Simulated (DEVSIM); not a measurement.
System: abrupt CdTe n-p junction, at 350 K.

Layer 1 from the left is CdTe, thickness (μm) 0.570, Nd (cm⁻³) 2.3e15, τn (s) 3.7e-8, τp (s) 3.7e-8. Layer 2 from the left is CdTe, thickness (μm) 0.340, Na (cm⁻³) 1.1e17, τn (s) 3.7e-8, τp (s) 3.7e-8.

Left contact: ohmic. Right contact: ohmic. Voltage is applied to the left contact. Recombination: SRH at mid-gap, Auger. Mobility is μmin + (μ − μmin)/(1 + (N/Nref)^α).

This is a model device: material constants are rounded textbook-type values typed into the input, and sizes, dopings and lifetimes were drawn at random. Values at 300 K; Nc and Nv go as T^1.5, mobilities as T to minus their exponent, the gap by Varshni's rule with the affinity fixed.

CdTe: gap (eV) 1.5, affinity (eV) 4.28, permittivity 10.2, Nc (cm⁻³) 8e17, Nv (cm⁻³) 1.8e19, μn (cm²/Vs) 1000, μp (cm²/Vs) 80, μn,min 100, μp,min 10, Nref,n 1e17, Nref,p 1e17, αn 0.6, αp 0.6, T exponent of μn 1.7, T exponent of μp 1.5, Cn (cm⁶/s) 1e-30, Cp (cm⁶/s) 1e-30, Varshni α (eV/K) 0.00031, Varshni β (K) 108.

Model (solved in DEVSIM): 1D drift-diffusion, Boltzmann statistics, complete ionisation; no tunnelling, impact ionisation, image-force lowering or self-heating.

**Question.** What does the simulation give for the dark forward voltage at 1 A/cm², the largest field in the device at zero bias?

**Answer.** dark forward voltage at 1 A/cm² 0.932 V; largest field in the device at zero bias 34000 V/cm.
